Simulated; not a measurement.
Take ZnSiP$_{2}$ in the chalcopyrite structure (space group I-42d, No. 122) as the base.

```xyz
8
Lattice="-2.6765 2.6765 5.2226 2.6765 -2.6765 5.2226 2.6765 2.6765 -5.2226" Properties=species:S:1:pos:R:3 pbc="T T T"
Zn     0.0000     0.0000     0.0000
Zn     0.0000     2.6765     2.6113
Si     0.0000     0.0000     5.2226
Si     2.6765     0.0000     2.6113
P      1.2604     1.3383     6.5282
P      1.3383    -1.2604     3.9169
P      1.4162     1.3383     1.3056
P      1.3383     3.9369    -1.3056
```

Cartesian axes are those of the cell as printed.

Method: Kohn–Sham DFT with the PBEsol functional, run with PAW and 420 eV plane waves, scalar-relativistic without spin-orbit coupling.

The change: uniaxial strain ε_zz = +0.75 %, all other strain components held at zero, atoms relaxed at fixed cell.

Task: Predict the stress tensor and what it implies for the stiffness.

Result: Stress of the strained cell less that of the base (GPa, compression positive):
```
  -0.50    0.00    0.00
   0.00   -0.50    0.00
   0.00    0.00   -1.06
```

Then −Δσ_ii/ε with ε = 0.0075 gives relaxed-ion elastic constants: C33 ≈ 141 GPa, C13 ≈ 67 GPa and C23 ≈ 67 GPa.

No phonon test of stability was made.
